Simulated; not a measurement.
Cell and atoms of liquid or glassy (it is in mid-quench) carbon (C₁₀₀): The frame is taken from the quench, at a set temperature of 3262 K (mean kinetic temperature of the ramp that ends there 3803 K), run with the CHGNet potential and a short-range wall. The volume is set by the preparation, not predicted. It is a model cell: composition and starting density were chosen by hand, and all elements were melted together. Levels lie close to the Fermi energy in this frame, and no moments were tried. The stretch lasted under a few ps.

```xyz
100
Lattice="9.5360 0.0000 0.0000 0.0000 9.5360 0.0000 0.0000 0.0000 9.5360" Properties=species:S:1:pos:R:3 pbc="T T T"
C      0.0237     6.7479     3.7095
C      5.4018     5.7646     7.8038
C      5.8569     5.5149     3.5181
C      0.7926     9.1967     9.0833
C      3.1693     6.6124     0.9546
C      6.0836     0.3878     2.9984
C      2.7581     6.1785     2.4544
C      7.8422     1.1991     5.3950
C      6.7577     7.8195     2.2648
C      0.0846     1.1729     8.4470
C      0.6477     1.4821     6.7612
C      7.7449     7.0008     7.4255
C      4.2280     8.0833     6.7560
C      3.3384     5.8001     9.3965
C      8.1559     1.0231     8.6627
C      2.5174     6.3570     7.2235
C      4.2192     0.3830     1.1907
C      8.6401     5.6299     5.4752
C      8.7391     4.3065     0.6035
C      9.1636     7.1626     0.9560
C      8.0046     0.9885     0.5290
C      9.1477     4.4807     2.1750
C      1.9833     5.6209     8.2571
C      0.1343     2.3116     3.6407
C      7.6076     4.6066     5.5132
C      0.7113     1.0572     3.6512
C      3.3286     7.5260     7.6864
C      2.8253     2.5125     2.4959
C      6.7296     1.0358     6.3932
C      5.3584     5.9057     1.1142
C      0.7966     5.6053     8.9428
C      9.2563     8.1497     4.2432
C      2.9318     5.9849     5.8694
C      2.6577     8.4072     3.0942
C      6.6217     7.4145     3.6726
C      0.4666     0.2621     6.2198
C      2.9963     7.0435     3.4766
C      0.5673     9.3835     4.5936
C      4.6221     9.3778     6.9083
C      1.9167     9.1184     0.6213
C      6.3898     3.7661     0.6655
C      5.3474     9.4312     3.9783
C      7.0404     5.9985     0.9239
C      2.1992     2.0646     8.3965
C      5.3775     7.9561     1.9578
C      6.1924     6.9133     7.2482
C      4.7256     5.4956     9.1759
C      5.2456     5.2781     6.4915
C      0.8883     6.0973     4.6679
C      2.3149     6.5371     4.6762
C      6.5768     4.5452     4.5235
C      2.5827     9.4586     3.8296
C      0.8081     6.8060     0.0169
C      6.9258     0.8126     7.8083
C      0.6134     4.1197     6.8270
C      0.5256     8.5500     6.8494
C      7.4438     4.6242     0.4919
C      2.0830     1.2289     3.1688
C      4.7561     2.4733     4.4657
C      8.1747     1.8762     4.2673
C      9.3371     4.4728     8.9898
C      3.9917     2.9907     3.2253
C      0.3322     5.1840     5.9374
C      5.1006     3.8677     6.1449
C      5.0575     9.2687     1.9438
C      2.0925     7.5562     0.4905
C      5.1413     7.4876     5.8867
C      3.1919     1.6798     9.0800
C      5.5328     1.2172     0.4254
C      1.7636     3.7456     2.7495
C      0.2053     3.6250     8.0753
C      0.5769     3.4359     2.9072
C      8.6291     6.9195     6.4448
C      0.6513     8.4262     8.1326
C      4.4200     6.1517     5.6931
C      5.2540     0.5632     5.8594
C      0.0678     7.8051     5.7773
C      4.9050     3.3759     8.3381
C      1.4009     2.7614     6.0009
C      7.4342     1.9656     1.7013
C      4.5455     7.0573     1.1973
C      2.9413     4.7548     2.5055
C      4.1417     4.3156     3.0491
C      9.1656     6.1176     2.4714
C      3.0371     0.4211     0.4680
C      5.3943     4.1092     9.2094
C      7.8273     6.8371     1.6549
C      7.8987     8.5584     4.0895
C      4.0348     3.2341     5.7845
C      7.3399     9.1113     2.8243
C      0.7271     2.3794     8.6531
C      5.8016     3.3557     5.0184
C      5.6072     8.2077     4.5955
C      7.4535     1.3305     2.8237
C      4.7422     0.8994     4.6583
C      5.4305     0.9748     8.3332
C      6.3617     2.4064     1.0236
C      4.5430     2.0401     8.7439
C      5.1458     5.2678     2.3874
C      2.6868     2.6527     6.0147
```

Computed with PBE-D3(BJ), scalar-relativistic without spin-orbit coupling (plane waves to 420 eV, PAW). Sampling: one k-point at (1/4, 1/4, 1/4); Fermi-Dirac width 0.1 eV; no spin polarisation. One k-point is coarse where levels lie close to the Fermi energy, as here: forces can move by some tenths of an eV/Å on a denser mesh.

Problem. What static pressure (without the ions' kinetic part) does the frame have on this sampling and cutoff?

Solution. 3.73 GPa

Problem. Give the DFT forces beside those of the CHGNet potential, and the mean absolute difference of the components.

Solution. 
```tsv
atom	Fx	Fy	Fz	Fx CHGNet	Fy CHGNet	Fz CHGNet
C1	-0.56	-0.83	-0.61	1.01	-2.07	-0.35
C2	1.06	3.73	-0.20	1.56	3.69	-1.04
C3	4.40	1.80	2.79	3.50	1.07	1.82
C4	1.57	8.10	4.70	0.73	8.13	3.51
C5	-2.34	4.92	3.29	-1.80	3.79	3.22
C6	4.24	0.89	-6.02	2.01	-0.04	-6.20
C7	1.66	-1.71	-3.16	1.35	-1.22	-2.84
C8	-1.83	0.78	0.90	-1.92	0.33	0.82
C9	3.90	-0.64	0.80	2.43	0.32	1.22
C10	-1.22	-2.60	-0.70	1.87	-1.72	-1.45
C11	-0.17	0.74	-1.77	0.17	-0.76	-0.54
C12	-6.03	0.38	-1.07	-4.52	0.53	-1.52
C13	-2.07	3.98	3.65	-2.61	3.05	2.88
C14	-2.39	-3.19	-4.81	-3.28	-3.19	-5.24
C15	-3.16	-0.40	0.77	-2.48	-0.27	1.76
C16	2.86	1.55	-0.17	1.15	0.35	-0.58
C17	-0.14	4.07	-4.25	2.66	3.29	-2.69
C18	-5.02	-1.55	2.98	-2.54	-1.23	3.46
C19	1.13	-1.21	8.20	0.95	-0.36	5.58
C20	0.78	-0.78	2.62	0.23	-0.76	1.83
C21	-0.57	2.86	0.76	-0.63	1.97	0.13
C22	1.10	2.81	-0.76	1.11	1.97	-1.07
C23	4.87	-1.70	1.29	5.54	-0.12	2.70
C24	-4.53	-2.13	1.69	-4.98	-3.22	3.03
C25	-1.30	2.78	-3.73	0.24	3.44	-2.82
C26	3.28	1.56	-0.75	2.79	0.74	-0.16
C27	-1.79	-2.43	-1.31	-0.67	-2.12	-1.24
C28	-3.47	-3.12	6.05	-3.99	-1.67	5.38
C29	1.66	-1.19	-1.67	2.26	-0.95	-1.69
C30	2.62	0.39	-3.65	3.46	0.94	-3.14
C31	-1.15	-1.74	0.02	0.23	-1.84	-0.89
C32	2.11	0.36	3.70	1.61	0.82	3.81
C33	1.54	3.33	-3.47	1.65	2.78	-2.37
C34	2.03	-2.44	1.97	1.46	-1.33	2.21
C35	-0.45	-1.37	4.26	-1.19	-0.97	4.81
C36	2.29	0.80	-4.27	1.27	1.41	-5.01
C37	-3.54	1.07	-1.04	-2.23	-0.02	-1.77
C38	1.26	3.78	-1.10	-0.13	3.65	0.36
C39	1.68	2.86	0.25	1.98	4.25	0.72
C40	-1.32	-4.32	-3.52	-1.08	-3.19	-3.65
C41	-2.54	-2.78	-2.30	-1.54	-1.79	-2.50
C42	-2.20	-1.39	4.99	-1.33	-0.82	5.31
C43	-3.82	-4.74	-2.06	-4.15	-3.13	-1.00
C44	-5.34	4.19	0.02	-5.03	2.75	-0.64
C45	-3.62	-0.94	-4.98	-3.04	-1.03	-3.94
C46	5.34	-0.48	0.47	2.28	-0.42	1.10
C47	2.78	-1.77	0.13	2.49	-1.59	0.07
C48	-1.62	-2.16	2.01	-1.68	-1.79	1.30
C49	3.56	0.04	2.42	2.57	-0.88	1.14
C50	-1.07	-3.00	3.45	-1.50	-2.42	3.27
C51	-0.25	-0.75	0.21	-1.00	-1.32	-0.44
C52	-0.75	3.59	-1.73	-0.52	2.97	-3.22
C53	-2.61	3.39	3.94	-1.92	3.87	5.02
C54	-0.95	2.85	-1.44	-2.23	2.22	-1.46
C55	1.74	-2.47	-2.83	2.33	-2.91	-3.47
C56	-0.50	1.71	-4.82	-0.36	1.11	-2.98
C57	-4.01	3.88	2.94	-2.61	2.33	2.00
C58	0.99	-0.65	1.31	1.02	-1.15	0.99
C59	-2.59	-2.15	-1.94	-1.50	-1.50	-1.33
C60	0.06	-0.31	-2.89	0.73	-0.23	-3.49
C61	5.21	5.36	-0.67	2.38	4.19	0.57
C62	1.98	-4.49	1.59	1.94	-1.76	0.47
C63	2.60	0.29	-2.92	0.82	0.99	-2.39
C64	3.23	0.75	1.68	2.46	1.17	2.29
C65	2.85	1.12	3.80	2.04	0.48	2.57
C66	-1.26	2.70	0.57	-2.61	1.31	-0.02
C67	0.81	-2.18	-3.08	1.91	-1.93	-1.26
C68	1.52	-3.52	1.96	0.77	-2.40	1.59
C69	-3.95	1.85	-0.67	-4.24	1.53	-2.29
C70	13.69	0.09	-4.26	14.61	0.20	-3.54
C71	0.54	-2.36	-3.95	0.28	-1.35	-2.41
C72	-10.22	1.38	0.33	-10.05	1.73	-0.75
C73	-1.02	-0.97	-2.90	-0.22	-1.23	-2.36
C74	-0.02	-5.33	-0.15	-0.24	-4.29	-0.45
C75	1.40	-0.55	-0.20	0.88	-0.65	0.22
C76	2.48	0.67	6.88	1.59	0.81	5.30
C77	-3.11	-4.97	2.52	-2.57	-3.15	1.00
C78	-2.90	-5.48	-1.96	-1.95	-3.96	-2.79
C79	-4.05	-0.75	3.63	-4.03	-0.32	4.69
C80	5.13	-2.14	-6.75	2.86	-1.56	-5.28
C81	3.19	3.11	3.03	3.28	1.47	2.43
C82	-4.70	1.19	2.69	-5.09	0.89	2.08
C83	-1.46	3.29	-5.01	-0.45	2.01	-3.33
C84	-1.48	-1.58	-1.22	-1.84	-0.54	-2.01
C85	1.75	1.76	0.79	0.83	1.01	0.36
C86	-0.29	3.11	2.07	-0.28	2.75	2.96
C87	1.88	1.52	-1.74	2.05	-0.27	-1.17
C88	-2.83	-1.23	-1.36	-3.33	-1.66	-3.02
C89	-9.63	-6.52	-2.60	-9.81	-6.02	-1.71
C90	1.24	2.39	1.38	1.81	2.75	0.95
C91	4.21	0.09	-1.33	4.01	-0.46	-0.42
C92	2.03	2.77	-0.54	1.05	0.97	-0.77
C93	1.57	-4.04	-0.55	1.96	-3.91	-1.35
C94	-1.83	-4.89	7.90	-0.97	-3.26	6.83
C95	-2.55	5.00	0.43	-1.19	4.20	1.20
C96	2.93	-2.66	1.45	2.58	-3.03	1.21
C97	-2.45	0.49	-2.40	-1.55	0.18	-1.57
C98	1.53	-0.58	-1.51	1.66	-0.50	-0.37
C99	1.27	-3.47	3.17	0.96	-2.43	3.64
C100	5.07	2.51	0.40	5.49	2.32	0.23
```
(forces in eV/Å)
Mean absolute difference 0.764 eV/Å against an r.m.s. DFT component of 3.04 eV/Å.
